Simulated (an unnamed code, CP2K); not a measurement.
An unnamed-code input for a self-consistent single point of ScAl (Cmcm, 4 atoms in the cell) (DFT, PBEsol, plane waves, PAW files made with PBE):

Unnamed-code input:
```yaml
# ScAl
crystal:
  lattice:
    - [2.16967400, -5.26544600, 0.00000000]
    - [2.16967400, 5.26544600, 0.00000000]
    - [0.00000000, 0.00000000, 3.78222700]
  atoms:
    - { symbol: Sc, position_ang: [2.16967400, -3.84040569, 0.94555675] }
    - { symbol: Sc, position_ang: [2.16967400, 3.84040569, 2.83667025] }
    - { symbol: Al, position_ang: [2.16967400, -0.88986037, 0.94555675] }
    - { symbol: Al, position_ang: [2.16967400, 0.88986037, 2.83667025] }
kpoints:
  mp_grid: { grid: [6, 6, 6] }
hamiltonian:
  xc: pbesol
  pseudopotentials: { paw: { folder: ./paw }, kind: paw }
scf:
  occupations: { method: fermi_dirac, width: 0.0073 Ry }
output:
  forces: true
  eigenvalues: true
  stress: true
```

**Question.** Translate this input to CP2K.

**Answer.** One input that does it (others would too):

```
&GLOBAL
  PROJECT calc
  RUN_TYPE ENERGY_FORCE
  PRINT_LEVEL MEDIUM
&END GLOBAL
&FORCE_EVAL
  METHOD Quickstep
  STRESS_TENSOR ANALYTICAL
  &DFT
    BASIS_SET_FILE_NAME BASIS_MOLOPT
    POTENTIAL_FILE_NAME GTH_POTENTIALS
    &QS
      METHOD GPW
      EPS_DEFAULT 1E-11
    &END QS
    &MGRID
      CUTOFF 600
      REL_CUTOFF 60
      NGRIDS 5
    &END MGRID
    &SCF
      SCF_GUESS ATOMIC
      EPS_SCF 1E-6
      MAX_SCF 100
      ADDED_MOS 6
      &DIAGONALIZATION
        ALGORITHM STANDARD
      &END DIAGONALIZATION
      &MIXING
        METHOD BROYDEN_MIXING
        ALPHA 0.3
        NBUFFER 8
        BETA 1
      &END MIXING
      &SMEAR ON
        METHOD FERMI_DIRAC
        ELECTRONIC_TEMPERATURE [K] 1160.45
      &END SMEAR
    &END SCF
    &KPOINTS
      SCHEME MONKHORST-PACK 6 6 6
      GAMMA_CENTERED T
    &END KPOINTS
    &XC
      &XC_FUNCTIONAL
        &PBE
          PARAMETRIZATION PBESOL
        &END PBE
      &END XC_FUNCTIONAL
    &END XC
    &PRINT
      &MO
        EIGENVALUES T
        OCCUPATION_NUMBERS T
        NDIGITS 8
        FILENAME mo
        &EACH
          QS_SCF 0
        &END EACH
        ADD_LAST NUMERIC
      &END MO
      &MULLIKEN ON
      &END MULLIKEN
    &END PRINT
  &END DFT
  &SUBSYS
    &CELL
      A 5.69494600 0.00000000 0.00000000
      B -4.04173100 4.01208400 0.00000000
      C 0.00000000 0.00000000 3.78222700
      PERIODIC XYZ
    &END CELL
    &COORD
      Sc       4.37737887     0.54291521     0.94555675
      Sc      -2.72416387     3.46916879     2.83667025
      Al       1.64935671     1.66702090     0.94555675
      Al       0.00385829     2.34506310     2.83667025
    &END COORD
    &KIND Sc
      BASIS_SET DZVP-MOLOPT-SR-GTH-q11
      POTENTIAL GTH-PBE-q11
    &END KIND
    &KIND Al
      BASIS_SET DZVP-MOLOPT-SR-GTH-q3
      POTENTIAL GTH-PBE-q3
    &END KIND
  &END SUBSYS
  &PRINT
    &FORCES ON
    &END FORCES
    &STRESS_TENSOR ON
    &END STRESS_TENSOR
  &END PRINT
&END FORCE_EVAL
```

Basis, cutoffs, solver keys and any potentials are the target program's own. This input uses DFT PBEsol, GPW, DZVP-MOLOPT-SR-GTH basis, GTH-PBE potentials (GTH_POTENTIALS). The width in Ry is rounded to four decimals.

The starting cell comes from a database of computed structures (which also holds hypothetical and non-ambient phases and stackings), without a prior relaxation at this level. Its lattice was rescaled by a random factor within 2.5 % of one.
